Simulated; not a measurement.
A periodic model of amorphous gallium oxide (Ga$_{30}$O$_{45}$):

```
Ga2O3
1.0
    9.69316    -0.07394     0.47798
   -0.07394    10.06811    -0.02904
    0.47798    -0.02904     9.86995
Ga O
30 45
Cartesian
  6.31810   7.47784   1.49325
  4.71785   1.62353   9.48208
  9.78158   1.46077   9.60155
  1.24745   9.39811   4.21998
  6.37915   7.01729   7.64231
  4.29886   9.50885   3.79543
  9.12603   4.22196   9.11779
  6.41815   3.58860   7.33970
  6.74585   2.59467   1.45871
  4.92743   3.94147   4.39285
  9.05934   5.25748   6.36694
  4.26191   1.36153   6.34200
  8.53299   9.86584   2.46206
  6.78771   1.82888   4.40205
  7.85001   7.01504   4.44516
  9.31017   7.32702   9.19441
  1.68603   3.57737   0.94549
  4.05530   6.50744   2.90473
  1.13686   9.60187   7.20976
  5.02290   4.82261   9.88291
  8.69212   5.35271   1.95919
  2.64432   2.10407   3.68879
  1.85628   6.77251   0.75127
  2.94442   7.17001   6.13677
  7.30610   9.61662   9.29502
  8.02160   9.51479   6.00782
  9.71681   2.12431   6.17839
  1.35449   5.13462   3.76547
  1.90457   0.06051   1.27597
  3.79506   8.86218   8.42909
  7.62013   4.26496   0.84673
  5.79889   5.13911   8.20851
  7.77107   1.46347   2.82421
  0.82648   3.27650   9.34225
  7.23092   9.09870   1.30237
  0.58589   9.18536   2.52482
  5.37024   0.51804   4.99728
  2.03775   7.96938   7.60227
  0.30881   3.89692   5.08695
  9.39322   9.13018   8.93421
  7.42394   6.44824   2.71080
  1.23806   1.24015   4.53918
  3.17557   0.27207   7.40810
  5.15272   2.23685   7.72544
  0.57079   1.35712   7.31078
  9.49672   6.20285   4.74039
  7.00680   8.98883   7.44370
  2.24311   6.55877   2.56973
  8.27452   3.58015   7.58510
  0.19331   0.67868   0.74763
  3.64323   2.70083   5.16491
  6.37896   3.41998   5.49489
  9.84782   8.95322   6.15540
  7.72645   8.85343   4.27416
  2.58038   3.67113   2.76891
  2.91340   8.67250   4.81172
  3.17026   0.49959   2.78325
  9.54640   5.79009   8.14862
  8.08526   1.28126   5.73483
  7.32849   7.28344   9.38917
  4.94027   6.17219   1.23436
  5.26158   9.90982   9.37922
  0.36729   4.45052   2.12881
  5.71229   2.83146   3.07428
  7.38205   6.33156   6.18302
  4.90993   5.72112   4.28198
  5.14703   3.09430   0.40411
  3.11259   5.04116   9.97788
  7.87855   1.41956   9.78551
  2.32492   5.69110   5.33710
 -0.00503   6.67085   0.36659
  2.46016   8.54485   0.28639
  2.55673   1.79714   0.43232
  4.98638   8.16137   2.79689
  4.56742   7.52963   7.31935
```

Methods: PBE, scalar-relativistic without spin-orbit coupling; r2SCAN, scalar-relativistic without spin-orbit coupling; HSE06, scalar-relativistic without spin-orbit coupling. Neutral PBE cell, which sets geometry, pressure and energy: sampling: a 2×2×2 Γ-centred mesh; Fermi-Dirac width 0.02 eV; no spin polarisation. Exact exchange is cut at the faces of this 10 Å cell, which leaves hybrid gaps a finite-size error.

The cell was made by melting and quenching with the CHGNet potential and then relaxed with DFT. O atoms were pushed apart during the dynamics, to hinder bonds among them. The hot cell started wider than the set density and was brought back towards it in steps. It is the lowest in DFT energy of 2 quenches. It is a model cell: composition and starting density were chosen by hand, and all elements were melted together. No dispersion term was used. The simulated quench is rapid and tends to freeze in more defects than a deposited or slowly cooled glass has. A cell of this size samples the disorder only roughly. The volume was held where the preparation left it and the shape relaxed.

Q: Give the pressure, the energy against reference phases and the spacing of the highest filled and lowest empty levels.

A: 
- Pressure on a 2×2×2 Γ-centred mesh = -1.94 GPa
- Largest force and stress component on that mesh (the relaxation ran on the zone centre alone) = 0.04 eV/Å and 2.0 GPa
- Energy relative to beta Ga2O3 (lowest mix at this level among the phases computed, not always the ambient ones) = 0.122 eV/atom
- Level gap on a 2×2×2 Γ-centred mesh (PBE) = 0.94 eV
- Level gap at the zone centre (PBE) = 0.93 eV
- Level gap at the zone centre (r2SCAN) = 1.40 eV
- Level gap at the zone centre (HSE06) = 2.51 eV
- Distance between the nearest levels spread over more than a fifth of the atoms or a third of the atoms of their main element (six at least) (PBE, zone centre) = 1.83 eV

Q: At PBE and the zone centre, how localised are the states just below and above the Fermi level (participation number: the atoms over which a state spreads)?

A: The highest filled state is spread over 2.4 atoms' worth, largest on O70, with weights by element (charge in smoothed Voronoi cells) O 0.95, Ga 0.05. The lowest empty state is spread over 68.7 atoms' worth, largest on Ga23, with weights by element (charge in smoothed Voronoi cells) O 0.53, Ga 0.47.

At PBE the levels at the filled edge of the gap are localised (band-tail or defect states), and the nearest spread-out levels lie 1.8 eV apart at the zone centre.

Cut-offs for bonds: Ga-Ga 2.68 Å, Ga-O 2.34 Å, O-O 1.58 Å. Two cations that share two anions don't count as bonded, nor two that share one unless they lie closer than Ga-Ga 2.61 Å.
